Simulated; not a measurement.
The parent structure is P in the black-P type structure (space group Cmce, No. 64; layered, stacked along the Cartesian y axis).

```xyz
4
Lattice="1.6750 -4.9491 0.0000 1.6750 4.9491 0.0000 0.0000 0.0000 3.8267" Properties=species:S:1:pos:R:3 pbc="T T T"
P      1.6750    -3.8486     0.2175
P      1.6750     3.8486     3.6092
P      1.6750     1.1005     1.6959
P      1.6750    -1.1005     2.1308
```

Cartesian axes are those of the cell as printed.

Method: plane-wave PAW DFT at the PBEsol-D3(BJ) level (unnamed code 420 eV), no spin-orbit coupling. At this level the parent relaxes to a cell much denser than real black phosphorus and has no gap, whereas the real material is a narrow-gap semiconductor at ambient pressure. The results below hold for this collapsed, metallic form.

It is then changed as follows: strain tensor (xx, yy, zz, yz, xz, xy) = (+0.27, −0.80, +1.13, +2.04, −0.05, +0.96) %; the atoms relax in the strained cell.

Problem. What happens to the energy relative to the base?

Solution. The energy goes up by 3.1 meV/atom.

Problem. What does the calculation give for the largest internal atomic displacement after the change?

Solution. The largest internal atomic displacement amounts to 0.052 Å.

Without a gap, meshes like the base's 15×15×12 leave anisotropic stresses uncertain by several tenths of a GPa, and small strain energies with them. Stability against distortions was not tested.
